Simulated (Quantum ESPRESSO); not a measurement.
Quantum ESPRESSO run on ZnO (P6_3mc, 4 atoms in the cell; not wurtzite, which has the same space group: here the Zn atoms lie straight above each other along c): self-consistent single point.

Method of the run: PBEsol, PseudoDojo standard norm-conserving (PBESOL) pseudopotentials (plane waves; Quantum ESPRESSO).

The change in words: lattice scaled by 1.015; ecutwfc: 85 Ry → 51 Ry. Reference geometry:
```yaml
crystal:
  lattice:
    - [3.20522, 0.00000, 0.00000]
    - [-1.60261, 2.77580, 0.00000]
    - [0.00000, 0.00000, 5.51693]
  atoms:
    - { symbol: Zn, position: [0.00000, 0.00000, 0.00114] }
    - { symbol: Zn, position: [0.00000, 0.00000, 0.50114] }
    - { symbol: O, position: [0.33333, 0.66667, 0.38606] }
    - { symbol: O, position: [0.66667, 0.33333, 0.88606] }
```

Reference input (self-consistent single point, DFT, PBEsol, plane waves, PseudoDojo standard norm-conserving (PBESOL) pseudopotentials): ecutwfc = 85 Ry; occupations = smearing; smearing = fermi-dirac; degauss = 0.000734986 Ry; potentials = {Zn: Zn.upf, O: O.upf}; K_POINTS = automatic 6 6 3 0 0 0; conv_thr = 1e-11 Ry; mixing_beta = 0.7. This run's input differs from it in these lines:

```diff
@@ -10,7 +10,7 @@
  ibrav = 4,
- celldm(1) = 6.05698803,
- celldm(3) = 1.7212328468,
+ celldm(1) = 6.14784253,
+ celldm(3) = 1.7212329506,
  nat = 4,
  ntyp = 2,
- ecutwfc = 85,
+ ecutwfc = 51,
  occupations = 'smearing',
```

The program printed (abridged):

```
     Self-consistent Calculation

     iteration #  1     ecut=    51.00 Ry     beta= 0.70

     total energy              =    -900.01951253 Ry
     estimated scf accuracy    <       1.00159026 Ry

     iteration #  2     ecut=    51.00 Ry     beta= 0.70

     total energy              =    -900.19049289 Ry
     estimated scf accuracy    <       1.84152366 Ry

     iteration #  3     ecut=    51.00 Ry     beta= 0.70

     total energy              =    -900.53305416 Ry
     estimated scf accuracy    <       0.01256838 Ry

   [... 6 blocks of this kind left out ...]

     iteration # 10     ecut=    51.00 Ry     beta= 0.70

     total energy              =    -900.53621282 Ry
     estimated scf accuracy    <          9.5E-11 Ry

     iteration # 11     ecut=    51.00 Ry     beta= 0.70
     End of self-consistent calculation

     the Fermi energy is     8.4330 ev

!    total energy              =    -900.53621282 Ry
     estimated scf accuracy    <          9.2E-13 Ry
     smearing contrib. (-TS)   =      -0.00000000 Ry
     internal energy E=F+TS    =    -900.53621282 Ry

     convergence has been achieved in  11 iterations

     Forces acting on atoms (cartesian axes, Ry/au):

     atom    1 type  1   force =     0.00000000    0.00000000   -0.01799126
     atom    2 type  1   force =    -0.00000000    0.00000000   -0.01799126
     atom    3 type  2   force =     0.00000000    0.00000000    0.01799126
     atom    4 type  2   force =     0.00000000    0.00000000    0.01799126

     Total force =     0.035983     Total SCF correction =     0.000000

          total   stress  (Ry/bohr**3)                   (kbar)     P=    -3094.01
  -0.02124727   0.00000000   0.00000000        -3125.58        0.00        0.00
   0.00000000  -0.02124727   0.00000000            0.00    -3125.58        0.00
   0.00000000   0.00000000  -0.02060352            0.00        0.00    -3030.88

   JOB DONE.
```

The run converged in 11 iterations. Against the reference run the free energy goes up by 3.69 eV/atom, the pressure goes from -7.35 to -309.4 GPa, the largest force goes from 0.283 to 0.463 eV/Å and the gap on the mesh goes from 0.440 to 0.376 eV. Nearly all of the change in energy and pressure is an artefact of the cutoff: 51 Ry is far too low for these hard Zn and O potentials, and a stretch of 1.5% alone would change both far less. The changes in force and gap mix both causes.

The starting cell comes from a database of computed structures (which also holds hypothetical and non-ambient phases and stackings), without a prior relaxation at this level. For this run, on top of that: lattice scaled by 1.015.
